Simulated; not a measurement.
# What biaxial strain +4.36 %, plane normal [001], relaxed out of plane does to NiSb

Base system: NiSb in the NiAs type structure (space group P6_3/mmc, No. 194; a = 3.921 Å, c = 5.064 Å; not spin-polarised; relaxed with 0.1 eV smearing). Axes: x lies along a and z along c of the hexagonal cell.

Now apply this change: tensile biaxial strain of 4.36 % in the plane normal to [001], as in epitaxy on a mismatched substrate; the out-of-plane cell vector and the atoms relax.

The values are results of plane-wave PAW DFT at the PBEsol level (unnamed code 420 eV), no SOC, not measurements. k-mesh 17×17×12 (Γ-centred); smearing 0.1 eV (Fermi–Dirac).

| quantity | base | changed | shift |
|---|---|---|---|
| volume per atom | 16.85 Å³ | 17.77 Å³ | +0.92 Å³ |
| space group | P6_3/mmc (No. 194) | P6_3/mmc (No. 194) | – |
| shortest interatomic distance | 2.532 Å | 2.451 Å | -0.0803 Å |
| pressure (mean of the normal stresses, compression positive) | 0.0 GPa | -5.6 GPa | -5.6 GPa |
| band gap | zero | zero | – |
| out-of-plane strain | – | -3.17 % | – |
| ratio −ε⊥/ε∥ | – | 0.73 | – |
| mean in-plane stress (compression positive) | – | -8.5 GPa | – |

Final structure (turned so that z lies along the plane normal):

```
NiSb
1.0
    4.09196     0.00000     0.00000
    2.04598     3.54374     0.00000
    0.00000     0.00000     4.90290
Ni Sb
2 2
Direct
  0.00000   0.00000   0.00000
  0.00000   0.00000   0.50000
  0.33333   0.33333   0.25000
  0.66667   0.66667   0.75000
```

Cost of the whole job for the changed cell (relaxation, final SCF and bands): roughly 110 core-seconds.

No phonon test of stability was made. Seeded moments were not kept for the base. All final runs are without spin polarisation.
